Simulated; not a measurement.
**ZrO2: element substitutions**

Start from ZrO₂ in the anatase structure (space group I4_1/amd, No. 141; a = 3.9989 Å, c = 10.6499 Å; relaxed here from a computed database's cell, its experimental status unchecked).

Each row replaces one element on all its sites; cell and atoms are relaxed.

Calculations: PBEsol (PAW, no spin-orbit coupling).

```csv
change,c/a ratio,lattice parameter a
base,2.663,7.557 bohr
O → C,2.487,8.112 bohr
Zr → Al,2.446,6.909 bohr
O → Se,2.060,9.998 bohr
```

AlO2 is ferromagnetic here, with its moments on oxygen; other magnetic orders of it were not ruled out. Whether these cells are dynamically stable was not tested. As relaxed here, ZrC2, AlO2 and ZrSe2 are hypothetical phases, not in the database extracts checked. Spin-polarised in the final run: AlO2; the other runs are not. ZrSe2 changed shape or symmetry markedly on relaxing and may have left the parent's structure type. This is not the structure that ZrO2 has at room temperature and ambient pressure.
